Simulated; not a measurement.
Consider C vacancy in diamond, neutral cell. Method: PBE, PAW (plane waves to 420 eV).

Settings: 216 host sites, the relaxed PBE lattice, the Γ point alone, smearing 0.01 eV, spin-polarised, no image-charge correction. No zero-point or tunnelling terms. The host's phase is taken as given; its stability against other phases was not computed. The charge state is imposed; whether it is stable for some Fermi level was not computed. Forms of the defect that were not tried may lie lower.

This geometry (a saddle point, 6.48 eV above the lowest site run) came from a spin-restricted run:

```yaml
crystal:
  lattice:
    - [10.71465, 0.00000, 0.00000]
    - [0.00000, 10.71465, 0.00000]
    - [0.00000, 0.00000, 10.71465]
  atoms:
    - { symbol: C, position: [0.99878, 0.00015, 0.49350] }
    - { symbol: C, position: [0.00070, 0.00047, 0.83518] }
    - { symbol: C, position: [0.99918, 0.33608, 0.16604] }
    - { symbol: C, position: [0.99966, 0.33363, 0.50013] }
    - { symbol: C, position: [0.00001, 0.33377, 0.83256] }
    - { symbol: C, position: [0.99989, 0.66387, 0.16647] }
    - { symbol: C, position: [0.99873, 0.66449, 0.50144] }
    - { symbol: C, position: [0.00014, 0.66819, 0.83422] }
    - { symbol: C, position: [0.33259, 0.99988, 0.16692] }
    - { symbol: C, position: [0.33259, 0.00157, 0.49799] }
    - { symbol: C, position: [0.33264, 0.00030, 0.83395] }
    - { symbol: C, position: [0.33339, 0.33384, 0.16643] }
    - { symbol: C, position: [0.33317, 0.33330, 0.49971] }
    - { symbol: C, position: [0.33338, 0.33352, 0.83296] }
    - { symbol: C, position: [0.33574, 0.66382, 0.16633] }
    - { symbol: C, position: [0.33278, 0.66731, 0.49954] }
    - { symbol: C, position: [0.33338, 0.66706, 0.83256] }
    - { symbol: C, position: [0.66727, 0.00050, 0.16693] }
    - { symbol: C, position: [0.66630, 0.99998, 0.50058] }
    - { symbol: C, position: [0.66808, 0.00055, 0.83454] }
    - { symbol: C, position: [0.66591, 0.33407, 0.16674] }
    - { symbol: C, position: [0.66610, 0.33365, 0.50025] }
    - { symbol: C, position: [0.66663, 0.33362, 0.83342] }
    - { symbol: C, position: [0.66617, 0.66679, 0.16673] }
    - { symbol: C, position: [0.66583, 0.66663, 0.50058] }
    - { symbol: C, position: [0.66687, 0.66724, 0.83368] }
    - { symbol: C, position: [0.08374, 0.25529, 0.08053] }
    - { symbol: C, position: [0.08264, 0.25119, 0.41570] }
    - { symbol: C, position: [0.08326, 0.24928, 0.74969] }
    - { symbol: C, position: [0.08341, 0.58210, 0.08247] }
    - { symbol: C, position: [0.08305, 0.58199, 0.41765] }
    - { symbol: C, position: [0.08331, 0.58483, 0.74960] }
    - { symbol: C, position: [0.09399, 0.90926, 0.09633] }
    - { symbol: C, position: [0.07172, 0.91208, 0.40129] }
    - { symbol: C, position: [0.08330, 0.91733, 0.75007] }
    - { symbol: C, position: [0.41664, 0.25020, 0.08336] }
    - { symbol: C, position: [0.41752, 0.25109, 0.41648] }
    - { symbol: C, position: [0.41655, 0.25025, 0.74998] }
    - { symbol: C, position: [0.41830, 0.58226, 0.08315] }
    - { symbol: C, position: [0.41619, 0.58366, 0.41660] }
    - { symbol: C, position: [0.41654, 0.58368, 0.74972] }
    - { symbol: C, position: [0.41734, 0.91660, 0.08254] }
    - { symbol: C, position: [0.41635, 0.91736, 0.41637] }
    - { symbol: C, position: [0.41594, 0.91704, 0.74997] }
    - { symbol: C, position: [0.74890, 0.25188, 0.08349] }
    - { symbol: C, position: [0.74920, 0.25078, 0.41675] }
    - { symbol: C, position: [0.75009, 0.25020, 0.75024] }
    - { symbol: C, position: [0.74973, 0.58386, 0.08345] }
    - { symbol: C, position: [0.74800, 0.58200, 0.41731] }
    - { symbol: C, position: [0.74990, 0.58380, 0.75045] }
    - { symbol: C, position: [0.75179, 0.91767, 0.08484] }
    - { symbol: C, position: [0.74881, 0.91612, 0.41776] }
    - { symbol: C, position: [0.75106, 0.91726, 0.75095] }
    - { symbol: C, position: [0.00053, 0.17011, 0.00102] }
    - { symbol: C, position: [0.99594, 0.17142, 0.33080] }
    - { symbol: C, position: [0.00007, 0.16584, 0.66539] }
    - { symbol: C, position: [0.99989, 0.50034, 0.99898] }
    - { symbol: C, position: [0.99947, 0.49970, 0.33381] }
    - { symbol: C, position: [0.99973, 0.50014, 0.66736] }
    - { symbol: C, position: [0.00116, 0.83526, 0.00750] }
    - { symbol: C, position: [0.99045, 0.82019, 0.33597] }
    - { symbol: C, position: [0.00007, 0.83448, 0.66571] }
    - { symbol: C, position: [0.33309, 0.16719, 0.00033] }
    - { symbol: C, position: [0.33271, 0.16690, 0.33276] }
    - { symbol: C, position: [0.33308, 0.16671, 0.66641] }
    - { symbol: C, position: [0.33402, 0.50005, 0.99942] }
    - { symbol: C, position: [0.33348, 0.49948, 0.33343] }
    - { symbol: C, position: [0.33310, 0.50037, 0.66632] }
    - { symbol: C, position: [0.33435, 0.83201, 0.99980] }
    - { symbol: C, position: [0.33213, 0.83504, 0.33325] }
    - { symbol: C, position: [0.33215, 0.83427, 0.66525] }
    - { symbol: C, position: [0.66699, 0.16733, 0.00052] }
    - { symbol: C, position: [0.66682, 0.16665, 0.33336] }
    - { symbol: C, position: [0.66674, 0.16697, 0.66695] }
    - { symbol: C, position: [0.66658, 0.50040, 0.00000] }
    - { symbol: C, position: [0.66510, 0.50014, 0.33366] }
    - { symbol: C, position: [0.66640, 0.50029, 0.66694] }
    - { symbol: C, position: [0.66776, 0.83437, 0.00044] }
    - { symbol: C, position: [0.66608, 0.83327, 0.33371] }
    - { symbol: C, position: [0.66667, 0.83359, 0.66765] }
    - { symbol: C, position: [0.06686, 0.10211, 0.23463] }
    - { symbol: C, position: [0.08334, 0.08215, 0.57975] }
    - { symbol: C, position: [0.08288, 0.08319, 0.91979] }
    - { symbol: C, position: [0.08307, 0.41751, 0.24987] }
    - { symbol: C, position: [0.08313, 0.41660, 0.58385] }
    - { symbol: C, position: [0.08340, 0.41782, 0.91502] }
    - { symbol: C, position: [0.08318, 0.74305, 0.25045] }
    - { symbol: C, position: [0.08232, 0.75186, 0.58061] }
    - { symbol: C, position: [0.08440, 0.75107, 0.91903] }
    - { symbol: C, position: [0.41637, 0.08314, 0.24992] }
    - { symbol: C, position: [0.41747, 0.08402, 0.58397] }
    - { symbol: C, position: [0.41638, 0.08367, 0.91685] }
    - { symbol: C, position: [0.41696, 0.41665, 0.24996] }
    - { symbol: C, position: [0.41636, 0.41701, 0.58329] }
    - { symbol: C, position: [0.41686, 0.41671, 0.91641] }
    - { symbol: C, position: [0.41708, 0.75000, 0.24940] }
    - { symbol: C, position: [0.41602, 0.75055, 0.58310] }
    - { symbol: C, position: [0.41728, 0.75008, 0.91606] }
    - { symbol: C, position: [0.75062, 0.08344, 0.24976] }
    - { symbol: C, position: [0.74995, 0.08365, 0.58340] }
    - { symbol: C, position: [0.75191, 0.08458, 0.91872] }
    - { symbol: C, position: [0.74832, 0.41790, 0.25020] }
    - { symbol: C, position: [0.74959, 0.41666, 0.58377] }
    - { symbol: C, position: [0.74984, 0.41736, 0.91660] }
    - { symbol: C, position: [0.74885, 0.74895, 0.25098] }
    - { symbol: C, position: [0.74920, 0.74994, 0.58452] }
    - { symbol: C, position: [0.75067, 0.75083, 0.91728] }
    - { symbol: C, position: [0.16629, 0.00008, 0.00617] }
    - { symbol: C, position: [0.08423, 0.97242, 0.25467] }
    - { symbol: C, position: [0.16599, 0.00012, 0.66490] }
    - { symbol: C, position: [0.16708, 0.33580, 0.99838] }
    - { symbol: C, position: [0.16628, 0.33397, 0.33305] }
    - { symbol: C, position: [0.16649, 0.33294, 0.66651] }
    - { symbol: C, position: [0.16784, 0.66459, 0.99900] }
    - { symbol: C, position: [0.16665, 0.66395, 0.33381] }
    - { symbol: C, position: [0.16640, 0.66835, 0.66535] }
    - { symbol: C, position: [0.50033, 0.00025, 0.99979] }
    - { symbol: C, position: [0.49981, 0.00027, 0.33328] }
    - { symbol: C, position: [0.50012, 0.00042, 0.66738] }
    - { symbol: C, position: [0.50004, 0.33349, 0.99997] }
    - { symbol: C, position: [0.50014, 0.33351, 0.33326] }
    - { symbol: C, position: [0.49975, 0.33355, 0.66660] }
    - { symbol: C, position: [0.50064, 0.66688, 0.99981] }
    - { symbol: C, position: [0.49956, 0.66707, 0.33356] }
    - { symbol: C, position: [0.49964, 0.66711, 0.66665] }
    - { symbol: C, position: [0.83822, 0.00195, 0.00585] }
    - { symbol: C, position: [0.83362, 0.99878, 0.33272] }
    - { symbol: C, position: [0.83382, 0.00032, 0.66634] }
    - { symbol: C, position: [0.83300, 0.33429, 0.99977] }
    - { symbol: C, position: [0.83135, 0.33608, 0.33389] }
    - { symbol: C, position: [0.83322, 0.33333, 0.66676] }
    - { symbol: C, position: [0.83356, 0.66715, 0.00039] }
    - { symbol: C, position: [0.83056, 0.66351, 0.33419] }
    - { symbol: C, position: [0.83319, 0.66709, 0.66776] }
    - { symbol: C, position: [0.24963, 0.25147, 0.24980] }
    - { symbol: C, position: [0.25002, 0.25035, 0.58311] }
    - { symbol: C, position: [0.24996, 0.25047, 0.91642] }
    - { symbol: C, position: [0.25075, 0.58190, 0.25000] }
    - { symbol: C, position: [0.24965, 0.58398, 0.58300] }
    - { symbol: C, position: [0.25036, 0.58279, 0.91534] }
    - { symbol: C, position: [0.25349, 0.91117, 0.24275] }
    - { symbol: C, position: [0.24845, 0.91817, 0.57981] }
    - { symbol: C, position: [0.24943, 0.91628, 0.91865] }
    - { symbol: C, position: [0.58318, 0.24994, 0.24998] }
    - { symbol: C, position: [0.58325, 0.25034, 0.58356] }
    - { symbol: C, position: [0.58336, 0.25027, 0.91679] }
    - { symbol: C, position: [0.58269, 0.58362, 0.25015] }
    - { symbol: C, position: [0.58273, 0.58354, 0.58361] }
    - { symbol: C, position: [0.58360, 0.58375, 0.91664] }
    - { symbol: C, position: [0.58345, 0.91699, 0.25010] }
    - { symbol: C, position: [0.58303, 0.91695, 0.58414] }
    - { symbol: C, position: [0.58407, 0.91720, 0.91676] }
    - { symbol: C, position: [0.91297, 0.25585, 0.25041] }
    - { symbol: C, position: [0.91648, 0.24984, 0.58303] }
    - { symbol: C, position: [0.91668, 0.25166, 0.91602] }
    - { symbol: C, position: [0.91558, 0.58193, 0.25027] }
    - { symbol: C, position: [0.91627, 0.58270, 0.58494] }
    - { symbol: C, position: [0.91669, 0.58416, 0.91660] }
    - { symbol: C, position: [0.91170, 0.90601, 0.25892] }
    - { symbol: C, position: [0.91662, 0.91663, 0.58137] }
    - { symbol: C, position: [0.91914, 0.91842, 0.92128] }
    - { symbol: C, position: [0.16485, 0.17080, 0.16441] }
    - { symbol: C, position: [0.16611, 0.16533, 0.49645] }
    - { symbol: C, position: [0.16655, 0.16616, 0.83414] }
    - { symbol: C, position: [0.16695, 0.49973, 0.16630] }
    - { symbol: C, position: [0.16644, 0.49957, 0.50050] }
    - { symbol: C, position: [0.16683, 0.50062, 0.83194] }
    - { symbol: C, position: [0.17513, 0.82118, 0.16502] }
    - { symbol: C, position: [0.16557, 0.83637, 0.49217] }
    - { symbol: C, position: [0.16640, 0.83419, 0.83425] }
    - { symbol: C, position: [0.49978, 0.16654, 0.16664] }
    - { symbol: C, position: [0.50009, 0.16699, 0.49994] }
    - { symbol: C, position: [0.49998, 0.16697, 0.83354] }
    - { symbol: C, position: [0.50044, 0.49968, 0.16652] }
    - { symbol: C, position: [0.49946, 0.50027, 0.50004] }
    - { symbol: C, position: [0.50001, 0.50031, 0.83320] }
    - { symbol: C, position: [0.50026, 0.83375, 0.16656] }
    - { symbol: C, position: [0.49945, 0.83387, 0.50020] }
    - { symbol: C, position: [0.50016, 0.83364, 0.83314] }
    - { symbol: C, position: [0.83311, 0.17040, 0.16755] }
    - { symbol: C, position: [0.83270, 0.16712, 0.49932] }
    - { symbol: C, position: [0.83397, 0.16717, 0.83376] }
    - { symbol: C, position: [0.83238, 0.50023, 0.16653] }
    - { symbol: C, position: [0.83261, 0.49997, 0.50097] }
    - { symbol: C, position: [0.83328, 0.50048, 0.83339] }
    - { symbol: C, position: [0.83404, 0.83318, 0.16737] }
    - { symbol: C, position: [0.83187, 0.83177, 0.50069] }
    - { symbol: C, position: [0.83473, 0.83459, 0.83543] }
    - { symbol: C, position: [0.24935, 0.08473, 0.08453] }
    - { symbol: C, position: [0.25726, 0.09031, 0.41974] }
    - { symbol: C, position: [0.24936, 0.08317, 0.74980] }
    - { symbol: C, position: [0.25055, 0.41738, 0.08264] }
    - { symbol: C, position: [0.24986, 0.41668, 0.41681] }
    - { symbol: C, position: [0.24997, 0.41681, 0.74946] }
    - { symbol: C, position: [0.25413, 0.74319, 0.08165] }
    - { symbol: C, position: [0.24944, 0.75028, 0.41507] }
    - { symbol: C, position: [0.24956, 0.75099, 0.74950] }
    - { symbol: C, position: [0.58361, 0.08352, 0.08339] }
    - { symbol: C, position: [0.58331, 0.08344, 0.41676] }
    - { symbol: C, position: [0.58392, 0.08385, 0.75085] }
    - { symbol: C, position: [0.58327, 0.41688, 0.08337] }
    - { symbol: C, position: [0.58260, 0.41681, 0.41680] }
    - { symbol: C, position: [0.58320, 0.41695, 0.75008] }
    - { symbol: C, position: [0.58387, 0.75059, 0.08329] }
    - { symbol: C, position: [0.58266, 0.75020, 0.41718] }
    - { symbol: C, position: [0.58329, 0.75042, 0.75027] }
    - { symbol: C, position: [0.91890, 0.09520, 0.08752] }
    - { symbol: C, position: [0.91532, 0.08466, 0.41440] }
    - { symbol: C, position: [0.91726, 0.08324, 0.75027] }
    - { symbol: C, position: [0.91602, 0.41801, 0.08265] }
    - { symbol: C, position: [0.91585, 0.41734, 0.41744] }
    - { symbol: C, position: [0.91660, 0.41690, 0.74999] }
    - { symbol: C, position: [0.91686, 0.74938, 0.08502] }
    - { symbol: C, position: [0.91223, 0.74265, 0.41959] }
    - { symbol: C, position: [0.91713, 0.75131, 0.75067] }
```

Q: What happens when spin polarisation is allowed, started from 2 μB about the defect?

A: The energy falls by 0.086 eV, to a broken-symmetry state with no net moment: up and down spin densities cancel, with an absolute moment of 1.87 μB. The 2 μB set at the start was not kept, and the restricted run missed this state.
